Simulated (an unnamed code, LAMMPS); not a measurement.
**Amorphous carbon, 512 atoms, cooled at 50 K/ps under 6 GPa**

Cell 16.64 × 16.64 × 16.64 Å, C512, 512 atoms. Prepared with Erhart-Albe potential (SiC_Erhart-Albe.tersoff) (LAMMPS): heated to 4700 K at 1.8 g/cm3, cooled to 500 K at 50 K/ps under 6 GPa, released and minimised. 

That structure was relaxed on with PBE, support functions at accuracy medium on the grid of 420 eV run with the unnamed code. Basis: localised support functions (accuracy medium) on a full density matrix. k-points: zone centre alone; occupations: Fermi-Dirac, 0.050 eV; spin polarisation not allowed. Spin-orbit coupling is left out.

Geometry only partly relaxed, with the cell held at that of the classical minimum: the largest remaining force component is 2.017 eV/Å.

**Question.** What do the first steps of a DFT relaxation change in the classical structure?

**Answer.** The energy falls by 156.5 meV an atom over 16 steps; atoms move by 0.303 Å root mean square, 1.08 Å at most. The relaxation is unfinished, so the last column does not describe a DFT minimum.
```tsv
quantity	classical minimum	after DFT steps
2-fold atoms (%)	2.5	3.7
3-fold atoms (%)	92.2	87.5
4-fold atoms (%)	5.3	8.8
spread of bond angles (°)	5.6	11.1
energy over diamond, each by its own level (eV/atom)	0.302	0.693
```
